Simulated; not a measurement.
System: 1T (CdI2-type) PtTe₂. Method: r²SCAN (plane waves, PAW).

Numerical settings: plane-wave cutoff 560 eV, 18×18×12 k mesh (along the axes of the cell as run), Fermi–Dirac smearing 0.05 eV, scalar-relativistic PAW data made under PBE.

Cell (relaxed at this level):

```xyz
3
Lattice="2.0237 -3.5051 0.0000 2.0237 3.5051 0.0000 0.0000 0.0000 5.5051" Properties=species:S:1:pos:R:3 pbc="T T T"
Te     2.0237     1.1684     1.3657
Te     2.0237    -1.1684     4.1394
Pt     0.0000     0.0000     0.0000
```

Problem. Estimate the bulk modulus that the calculation returns.

Solution. 
- bulk modulus = 22.8 GPa

The run finds no gap.

Note: for a layered or molecular solid the relaxed cell lies over 5 % above the published volume, where the minimum can be shallow; the cell comes from a level without a dispersion term, which matters for the spacing of layers, chains or molecules; the bulk modulus comes from volumes at which shape and atoms were relaxed.

Spin–orbit coupling is not included.

Cost on a shared machine: roughly 70 core-minutes.
